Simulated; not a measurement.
Polymorphs of SiO$_{2}$, PBEsol, rigid bands; geometry: cell and atoms relaxed with PBEsol.
- P3_121, primitive cell of 9: a = 4.9489 Å, b = 4.9489 Å, c = 5.4413 Å, α = 90.00°, β = 90.00°, γ = 120.00°
- P6_422, primitive cell of 9: a = b = 5.080 Å, c = 5.559 Å, α = β = 90.00°, γ = 120.00°
- P4_2/mnm, primitive cell of 6: a = b = 4.1945 Å, c = 2.6784 Å, α = β = γ = 90.00°
- I-42d, primitive cell of 6: a = b = c = 5.0862 Å, α = β = 121.34°, γ = 87.69°
- R-3m, primitive cell of 36: a = 9.3074 Å, b = 9.3074 Å, c = 9.3074 Å, α = 94.27°, β = 94.27°, γ = 94.27°
- P4_12_12, primitive cell of 12: a = b = 5.030 Å, c = 7.013 Å, α = β = γ = 90.00°

```csv
Space group,volume per atom (Å³),band gap,electron conductivity mass,hole conductivity mass,"Seebeck coefficient, n-type 1e19 cm⁻³"
P3_121,12.8,5.72 eV,0.51 mₑ,…,-214 μV/K
P6_422,13.8,5.54 eV,0.53 mₑ,3.6 mₑ,-219 μV/K
P4_2/mnm,7.9,5.35 eV,0.45 mₑ,…,-199 μV/K
I-42d,15.2,5.82 eV,0.56 mₑ,4.3 mₑ,…
R-3m,22.2,5.82 eV,…,46 mₑ,-251 μV/K
P4_12_12,14.8,5.57 eV,…,…,-223 μV/K
```

Question: Complete the blanks.

Answer: 
- P3_121, hole conductivity mass: 4.9 mₑ
- P4_2/mnm, hole conductivity mass: 1.28 mₑ
- I-42d, Seebeck coefficient, n-type 1e19 cm⁻³: -225 μV/K
- R-3m, electron conductivity mass: 0.70 mₑ
- P4_12_12, electron conductivity mass: 0.55 mₑ
- P4_12_12, hole conductivity mass: 2.4 mₑ

Masses are for dilute carriers at 300 K, harmonic means over directions unless an axis is named. Seebeck coefficients are for the stated density at 300 K, with one relaxation time for all states and whether or not that doping can be reached. Spin-orbit coupling is left out.

SiO2 (P6_422) is not the form stable at room temperature and pressure; it is a metastable, high-pressure, high- or low-temperature or hypothetical form. SiO2 (P4_2/mnm) is not the form stable at room temperature and pressure; it is a metastable, high-pressure, high- or low-temperature or hypothetical form. SiO2 (I-42d) is not the form stable at room temperature and pressure; it is a metastable, high-pressure, high- or low-temperature or hypothetical form. SiO2 (R-3m) is not the form stable at room temperature and pressure; it is a metastable, high-pressure, high- or low-temperature or hypothetical form. SiO2 (P4_12_12) is not the form stable at room temperature and pressure; it is a metastable, high-pressure, high- or low-temperature or hypothetical form.
